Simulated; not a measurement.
Adsorption energy and surface dipole of Cl on the unreconstructed (001) (indexed on the two-atom tetragonal cell) surface of TiAl (top plane Ti), one in a 1x1 cell, started at the site 'bridge Ti-Ti (span 2.8 Å)', worked from the runs' numbers; total energies count from the potentials' own zero.

These are PBE (plane waves to 420 eV, PAW) values and carry that method's errors.

Set-up: 6 atoms, 7.9 Å thick at the start under the adsorbate (thin: gaps and levels are the slab's own); mesh 10x10x1; 0.1 eV smearing; dipole correction on; 2 atoms held, the rest relaxed; held to the start's symmetry, so lower structures may exist; no spin, no spin-orbit, no U, no dispersion correction.

```csv
quantity,value
slab with the adsorbate,-9655.322 eV
"clean slab, same cell and mesh",-8573.422 eV
"reference, ½ Cl2(g)",-1079.444 eV
area of the cell,7.98 Å²
shift of the top vacuum level on adsorption,0.494 eV
```

Problem. What is the adsorption energy against this reference?

Solution. E(slab + adsorbate) − E(slab) − E(reference) = -2.46 eV, so the adsorbate is more stable on the surface than in the reference, at a coverage of 12.53 a nm².

Problem. What dipole does the adsorbate add along the outward normal (Helmholtz relation, ε₀ = 0.005526 e/(V·Å))?

Solution. p = −ε₀·A·ΔV = -0.022 e·Å = -0.10 D; its negative end points to the vacuum, which raises the vacuum level.
